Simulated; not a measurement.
Data:

End structure of the (11-21) surface of hexagonal (lonsdaleite) Ge in its 1x1 cell, outermost plane spacing 0.24 Å in the ideal cut:

```
CELL_PARAMETERS angstrom
      7.03284     0.00000     0.00000
      3.51642     6.99069     0.00000
      0.00000     0.00000    27.00000
ATOMIC_POSITIONS crystal
  Ge 0.82614 0.67026 0.29700
  Ge 0.65774 0.47208 0.32959
  Ge 0.74972 0.11956 0.32409
  Ge 0.13430 0.02602 0.34420
  Ge 0.31536 0.68614 0.37166
  Ge 0.03509 0.56623 0.37671
  Ge 0.22237 0.22211 0.40291
  Ge 0.61747 0.11267 0.41165
  Ge 0.78177 0.77229 0.44236
  Ge 0.50860 0.65432 0.45233
  Ge 0.67923 0.30944 0.47656
  Ge 0.07026 0.19282 0.48486
  Ge 0.23897 0.85540 0.51514
  Ge 0.96456 0.73878 0.52344
  Ge 0.13881 0.39390 0.54767
  Ge 0.52995 0.27593 0.55764
  Ge 0.70604 0.93555 0.58835
  Ge 0.42037 0.82610 0.59709
  Ge 0.57720 0.48199 0.62329
  Ge 0.97739 0.36208 0.62835
  Ge 0.13619 0.02220 0.65579
  Ge 0.84518 0.92865 0.67591
  Ge 0.10571 0.57614 0.67041
  Ge 0.47230 0.37795 0.70300
```

Model: 24-atom slab, 10.9 Å thick at the start, 4x4x1 mesh, Fermi-Dirac 0.025 eV, dipole correction, single point; on the structure that PBE left under its start's symmetry; no spin (no spin-polarised run to compare, though such a face may carry moments), no spin-orbit, no U. The slab shows no gap over 0.04 eV on its mesh.

Question: Predict the surface energy (mean of both faces) from the program with r2SCAN, at the PBE geometry.

Answer: 1.28 J/m²

Question: Estimate the work function of the top face that r2SCAN, at the PBE geometry returns for this input.

Answer: 4.43 eV
